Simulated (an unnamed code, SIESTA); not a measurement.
An unnamed-code input for a self-consistent single point of Y2CN2O2 (P1, 7 atoms in the cell) (DFT, PBEsol, plane waves, PAW files made with PBE):

Unnamed-code input:
```yaml
# Y2C(NO)2
crystal:
  lattice:
    - [3.66939800, 0.00000000, 0.00000000]
    - [-1.83469900, 3.17779200, 0.00000000]
    - [0.00000000, 0.00000000, 8.10350900]
  atoms:
    - { symbol: Y, position: [0.33635200, 0.66594800, 0.68404500] }
    - { symbol: Y, position: [0.68681700, 0.35104800, 0.31370700] }
    - { symbol: C, position: [0.00138800, 0.00613200, -0.00502600] }
    - { symbol: N, position: [-0.04111500, -0.03242300, 0.15939400] }
    - { symbol: N, position: [-0.00235300, -0.01412400, 0.84150500] }
    - { symbol: O, position: [0.33976600, 0.67823800, 0.39825800] }
    - { symbol: O, position: [0.67914400, 0.34518100, 0.60811600] }
basis:
  ecutwfc: 420.0
kpoints:
  mp_grid: { grid: [7, 7, 3] }
hamiltonian:
  xc: pbesol
  pseudopotentials: { paw: { folder: ./paw }, kind: paw }
scf:
  occupations: { method: fixed }
output:
  forces: true
  eigenvalues: true
  stress: true
```

Question: Give the SIESTA input for the same structure, mesh, smearing and functional.

Answer: This is the input that was run; spellings and numerical settings could be chosen otherwise.

```
# files in the folder: Y.psml C.psml N.psml O.psml (PseudoDojo PBEsol standard)
SystemName  Y2C(NO)2
SystemLabel y2c(no)2

NumberOfAtoms                7
NumberOfSpecies              4
%block ChemicalSpeciesLabel
  1 39 Y
  2 6 C
  3 7 N
  4 8 O
%endblock ChemicalSpeciesLabel
LatticeConstant              3.669398 Ang
%block LatticeVectors
     1.000000000    0.000000000    0.000000000
    -0.500000000    0.866025435    0.000000000
     0.000000000    0.000000000    2.208402850
%endblock LatticeVectors
AtomicCoordinatesFormat      Fractional
%block AtomicCoordinatesAndAtomicSpecies
     0.336352000    0.665948000    0.684045000  1
     0.686817000    0.351048000    0.313707000  1
     0.001388000    0.006132000   -0.005026000  2
    -0.041115000   -0.032423000    0.159394000  3
    -0.002353000   -0.014124000    0.841505000  3
     0.339766000    0.678238000    0.398258000  4
     0.679144000    0.345181000    0.608116000  4
%endblock AtomicCoordinatesAndAtomicSpecies

XC.functional                GGA
XC.authors                   PBEsol
PAO.BasisSize                DZP
PAO.EnergyShift              0.01 Ry
MeshCutoff                   350 Ry
%block kgrid.MonkhorstPack
    7   0   0  0.0
    0   7   0  0.0
    0   0   3  0.0
%endblock kgrid.MonkhorstPack
OccupationFunction           FD
ElectronicTemperature        10 K

MaxSCFIterations             150
SCF.Mixer.Method             Pulay
SCF.Mixer.Weight             0.1
SCF.Mixer.History            6
SCF.DM.Tolerance             1.0E-04
Diag.ParallelOverK           true
WriteForces                  true
Charge.Mulliken              end
```

Basis, cutoffs, solver keys and any potentials are the target program's own. This input uses DFT, GGA PBEsol, numerical atomic orbitals DZP, PseudoDojo PBEsol standard norm-conserving potentials (rewritten from UPF to PSML).

The starting cell comes from a database of computed structures (which also holds hypothetical and non-ambient phases and stackings), without a prior relaxation at this level. Its lattice was rescaled by a random factor within 2.5 % of one. For this run, on top of that: atoms moved at random.
